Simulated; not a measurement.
## PBE against r2SCAN: BeSe, isotropic strain −1.56 %

Base system: BeSe in the zinc blende structure (space group F-43m, No. 216; a = 5.178 Å).

(Cell as relaxed with PBE.)

Levels (PAW): PBE (420 eV, without spin-orbit coupling); r2SCAN (500 eV, scalar-relativistic without spin-orbit coupling).

Each level relaxes its own structure.

```csv
base,PBE,r2SCAN
volume per atom,17.35 Å³,17.19 Å³
lattice parameter a,5.178 Å,5.162 Å
band gap,2.67 eV,3.12 eV
```

It is then changed as follows: an isotropic linear strain of −1.56 %; the atoms relax in the strained cell.

```json
[
 {"quantity": "energy relative to the base (free energy F)", "PBE": "+9.3 meV/atom", "r2SCAN": "___"},
 {"quantity": "pressure", "PBE": "3.88 GPa", "r2SCAN": "___"},
 {"quantity": "smallest direct gap", "PBE": "4.57 eV", "r2SCAN": "___"},
 {"quantity": "hole mass (degenerate bands, along [100])", "PBE": "0.24, 0.46, 0.46 mₑ (at Γ)", "r2SCAN": "___"},
 {"quantity": "band gap", "PBE": "2.57 eV", "r2SCAN": "___"}
]
```

Question: Given the PBE results, estimate those of r2SCAN.

Answer: 
- energy relative to the base (free energy F), r2SCAN: +9.8 meV/atom
- pressure, r2SCAN: 4.13 GPa
- smallest direct gap, r2SCAN: 5.42 eV
- hole mass (degenerate bands, along [100]), r2SCAN: 0.25, 0.45, 0.45 mₑ (at Γ)
- band gap, r2SCAN: 3.02 eV

PBE's energy relative to the base lies 0.5 meV/atom below r2SCAN's; PBE's pressure lies 0.25 GPa below r2SCAN's; PBE's smallest direct gap lies 0.845 eV below r2SCAN's; PBE's band gap lies 0.45 eV below r2SCAN's. Neither level is exact; r2SCAN is the comparison here, not a measurement.

Effective masses come from finite differences of ±0.01 Å⁻¹. Whether these cells are dynamically stable was not tested.
